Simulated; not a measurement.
KNbO$_{3}$ in the cubic perovskite structure (space group Pm-3m, No. 221)

```xyz
5
Lattice="4.0264 0.0000 0.0000 0.0000 4.0264 0.0000 0.0000 0.0000 4.0264" Properties=species:S:1:pos:R:3 pbc="T T T"
K      0.0000     0.0000     0.0000
Nb     2.0132     2.0132     2.0132
O      0.0000     2.0132     2.0132
O      2.0132     2.0132     0.0000
O      2.0132     0.0000     2.0132
```

Level of theory: DFT with PBE, PAW potentials and a 420 eV plane-wave cutoff, without spin-orbit coupling. k-mesh 8×8×8 (Γ-centred); smearing 0.05 eV (Fermi–Dirac).

```yaml
volume_per_atom: 13.06 Å³
density: 4.58 g/cm³
band_gap: 1.53 eV, indirect, R → Γ
Lowest conduction-band minima above the VBM: Γ 1.53 eV
total_energy: -1559.505 eV/atom (σ→0; compares only within this code and set-up)
```

No phonon test of stability was made. Many cubic perovskites are stable only at high temperature; tilts and polar distortions were not tested. This is not the structure that KNbO3 has at room temperature and ambient pressure.
